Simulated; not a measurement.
What biaxial strain +1.25 %, plane normal [111], relaxed out of plane does to KI

Consider KI in the rock salt structure (space group Fm-3m, No. 225; a = 7.182 Å). Axes: x, y, z lie along the cube axes.

Now apply this change: tensile biaxial strain of 1.25 % in the plane normal to [111], as in epitaxy on a mismatched substrate; the out-of-plane cell vector and the atoms relax.

Calculations: plane-wave PAW DFT at the PBE level (unnamed code 420 eV), no spin-orbit coupling. k-mesh 8×8×8 (Γ-centred); smearing 0.05 eV (Fermi–Dirac).

* **Volume per atom**: 46.86 Å³ (base 46.32 Å³)
* **Shortest interatomic distance**: 3.606 Å (base 3.591 Å)
* **Energy relative to the base (free energy F)**: +0.7 meV/atom
* **Pressure (mean of the normal stresses, compression positive)**: -0.12 GPa (base 0.00 GPa)
* **Band gap**: 3.79 eV (base 3.86 eV)
* **Gap character**: direct at Γ (base direct at Γ)
* **Electron mass**: 0.34 mₑ (at Γ) (base 0.34 mₑ (at Γ))
* **Valence-band top at Γ (three highest levels, from the VBM)**: 0.00, -0.06, -0.06 eV (base 0.00, 0.00, 0.00 eV)
* **Valley order (the lowest conduction-band minima on the path, energy above the VBM, named in the base's zone)**: Γ 3.79 eV; X along [001] 4.99 eV (base Γ 3.86 eV; X along ⟨100⟩ 5.02 eV)
* **Out-of-plane strain**: -1.31 %
* **Ratio −ε⊥/ε∥**: 1.05
* **Mean in-plane stress (compression positive)**: -0.2 GPa

Final structure (turned so that z lies along the plane normal):

```
CELL_PARAMETERS angstrom
      5.14223     0.00000     0.00000
      2.57111     4.45330     0.00000
      2.57111    -1.48443     4.09234
ATOMIC_POSITIONS crystal
  K  0.00000 0.00000 0.00000
  I  0.00000 0.50000 0.50000
```

With I present, leaving out spin-orbit coupling can change the band edges. Effective masses come from finite differences of ±0.01 Å⁻¹. Stability against distortions was not tested. Labels are those of the standard path for the cell's own space group.
